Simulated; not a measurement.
CdTe under load (space group Imm2), PBE with spin-orbit coupling, rigid bands. Condition of this run: uniaxial stress along [110] of -1.5 GPa (compression positive) (the target of the relaxation). Band gap 0.39 eV, N_c = 3.53e17 cm⁻³ and N_v = 4.93e18 cm⁻³ at 300 K, conductivity masses along z (a = (0.06, 3.31, 3.16) Å; b = (3.31, 0.06, 3.16) Å; c = (3.37, 3.37, 0.00) Å) of 0.0587 mₑ (electrons) and 0.304 mₑ (holes). Take k_BT = 0.02585 eV.

Question: What thermal injection velocity √(2k_BT/πm) limits a ballistic channel along the direction named?

Answer: 2.22e7 cm/s for electrons and 9.76e6 cm/s for holes, a ratio of √(m_h/m_e) = 2.28, for dilute carriers.

Question: Find the intrinsic carrier density and the intrinsic Fermi level.

Answer: n_i = √(N_c N_v) exp(−E_g/2k_BT) = 1.32e18 × exp(−7.54) = 7.0e14 cm⁻³. The level lies (k_BT/2) ln(N_v/N_c) = 34 meV from mid-gap (positive towards the conduction band). Each 0.1 eV added to the gap lowers n_i by a factor of 6.9.

Question: What built-in voltage has an abrupt junction with N_A = 1e16 and N_D = 1e17 cm⁻³, all dopants ionised?

Answer: V_bi = E_g/e − (k_BT/e) ln(N_c N_v/(N_A N_D)) = 0.39 − 0.02585 × 7.46 = 0.20 V, for the computed gap.

Rigid bands with the computed gap; masses take one relaxation time for all states. Geometry: cell and atoms relaxed with PBEsol.
